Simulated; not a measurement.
End structure of H on the 1x1 (111) surface of fcc Cu, one in a 2x1 cell, started at the site 'top Cu':

```
CELL_PARAMETERS angstrom
      5.13360     0.00000     0.00000
     -1.28340     2.22291     0.00000
      0.00000     0.00000    25.50000
ATOMIC_POSITIONS crystal
  Cu 0.16667 0.66667 0.37817
  Cu 0.66667 0.66667 0.37817
  Cu 0.33333 0.33333 0.45940
  Cu 0.83333 0.33333 0.45940
  Cu 0.99782 0.99782 0.54205
  Cu 0.50011 0.00011 0.53985
  Cu 0.16784 0.66784 0.62236
  Cu 0.66561 0.66561 0.62534
  H  0.49838 0.99838 0.65933
```

Slab: 9 atoms, 6.2 Å thick at the start under the adsorbate (thin: gaps and levels are the slab's own); k 6x12x1, smearing 0.1 eV, dipole-corrected; 4 atoms held, the rest relaxed; held to the start's symmetry, so lower structures may exist; no spin, no spin-orbit, no U, no dispersion correction. At the end it is bonded to 3 Cu. In PBE it is, or lies within 0.03 eV of, the lowest of the starts that converged.

A negative adsorption energy means that the adsorbate is more stable on the surface than in its reference.

Question: Estimate the change of the step from the bottom to the top vacuum level, against the clean slab that the program with PBE returns for this input.

Answer: 0.009 eV

Question: What adsorption energy against ½ H2(g) does PBE give?

Answer: -0.13 eV

Question: Estimate the work function of the top face that PBE returns for this input.

Answer: 4.82 eV
